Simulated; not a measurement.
Start from LiCl in the rock salt structure (space group Fm-3m, No. 225; a = 5.150 Å). Axes: x, y, z lie along the cube axes.

(Cell as relaxed with PBE.)

Levels (PAW): PBE (420 eV, no spin-orbit coupling); r2SCAN (500 eV, without spin-orbit coupling).

Each level relaxes its own structure.

```csv
base,PBE,r2SCAN
volume per atom,17.08 Å³,16.70 Å³
lattice parameter a,9.733 bohr,9.661 bohr
band gap,6.26 eV,7.29 eV
```

One thing is altered: uniaxial stress, 8 GPa compression along z, with the cell and atoms free to relax against it.

```tsv
quantity	PBE	r2SCAN
valence-band top at Γ (three highest levels, from the VBM)	0.00, 0.00, -0.61 eV	___
shift of the gap caused by the change	-0.03 eV	___
energy relative to the base (free energy F)	+40 meV/atom	___
strain response (xx, yy, zz)	(+4.74, +4.74, −10.85) %	___
electron mass	0.53 mₑ along z, 0.44 mₑ across (at Γ)	___
```

What does r2SCAN give?


- valence-band top at Γ (three highest levels, from the VBM), r2SCAN: 0.00, 0.00, -0.50 eV
- shift of the gap caused by the change, r2SCAN: +0.04 eV
- energy relative to the base (free energy F), r2SCAN: +35 meV/atom
- strain response (xx, yy, zz), r2SCAN: (+3.40, +3.40, −9.47) %
- electron mass, r2SCAN: 0.52 mₑ along z, 0.44 mₑ across (at Γ)

PBE's shift of the gap caused by the change lies 0.07 eV below r2SCAN's; PBE's energy relative to the base lies 5.4 meV/atom above r2SCAN's. Neither level is exact; r2SCAN is the comparison here, not a measurement.

Masses are band curvatures over ±0.01 Å⁻¹ around the edge. Beyond what the load breaks, stability against distortions was not tested.
